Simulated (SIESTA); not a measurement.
Converging the k-point mesh: Zn (P-3m1, 2 atoms in the cell)

```
CELL_PARAMETERS angstrom
      1.33665    -2.31515     0.00000
      1.33665     2.31515     0.00000
      0.00000     0.00000     4.97475
ATOMIC_POSITIONS crystal
  Zn 0.33333 0.66667 0.26005
  Zn 0.66667 0.33333 0.75000
```

Level of theory: GGA PBE, numerical atomic orbitals TZP, PseudoDojo PBE standard norm-conserving potentials (rewritten from UPF to PSML) in SIESTA.

Base settings: XC.functional = GGA; XC.authors = PBE; potentials = PseudoDojo PBE standard; PAO.BasisSize = TZP; PAO.EnergyShift = 0.01 Ry; MeshCutoff = 300 Ry; kgrid.MonkhorstPack = 8 8 4; OccupationFunction = MP; OccupationMPOrder = 0; ElectronicTemperature = 100 meV.

Only quantities that move along the ladder and can be compared are tabulated.

The starting cell has typed, rounded lattice constants, without a prior relaxation at this level. Its lattice was rescaled by up to half a per cent. One atom was moved a little off its site on purpose. Values carry the incompleteness of an atom-centred basis. In the base run, with a pressure of about -19 GPa the cell is away from its equilibrium volume at this level.

```tsv
kgrid.MonkhorstPack	free energy less the last step's (meV/atom)	pressure (GPa)	largest difference of a force vector from the last step's (eV/Å)
2 2 1	703.11	-16.05	0.159
3 3 2	403.61	-11.47	0.074
4 4 2	-141.81	-20.88	0.018
5 5 2	104.64	-18.75	0.099
5 5 3	10.20	-18.44	0.063
7 7 3	-27.36	-19.41	0.013
8 8 4	14.46	-18.96	0.002
9 9 4	23.35	-19.66	0.018
11 11 5	9.05	-19.20	0.002
16 16 8	-5.95	-19.50	0.001
20 20 10	2.00	-19.33	0.008
25 25 12	-1.61	-19.41	0.003
31 31 14	0.00	-19.38	0.000
```

Coarsest kgrid.MonkhorstPack that holds the pressure within 0.1 GPa of the last step, with all finer ones: 20 20 10; the step before is off by 0.11 GPa.

Coarsest kgrid.MonkhorstPack that holds the free energy within 5 meV/atom of the last step, with all finer ones: 20 20 10; the step before is off by 6.0 meV/atom.

Coarsest kgrid.MonkhorstPack that holds the forces within 0.02 eV/Å of the last step, with all finer ones: 7 7 3; the step before is off by 0.063 eV/Å.
